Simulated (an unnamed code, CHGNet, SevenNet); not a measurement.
How the enthalpy of formation of Na₃Bi (P6₃/mmc, No. 194) moves with the method

No measured value is used here.

| level (code) | value (eV/atom) |
|---|---|
| CHGNet 0.3.0 | -0.373 |
| SevenNet-0 | -0.381 |
| SevenNet-l3i5 | -0.396 |
| LDA (unnamed code) | ? |
| PBE (unnamed code) | -0.392 |
| PBEsol (unnamed code) | -0.388 |

**Question.** Fill in the missing entries.

**Answer.** 
- LDA (unnamed code), value (eV/atom): -0.421

Density-functional levels without +SOC have no spin–orbit coupling, which shifts binding energies of heavy elements. Each level is taken at its own relaxed cell. The unnamed code's density-functional and Hartree–Fock values are scalar-relativistic unless marked +SOC, with PAW data made under PBE.

Machine-learned potentials (CHGNet 0.3.0, SevenNet-0, SevenNet-l3i5) are trained on DFT data: a solid inside that data is no test of them.
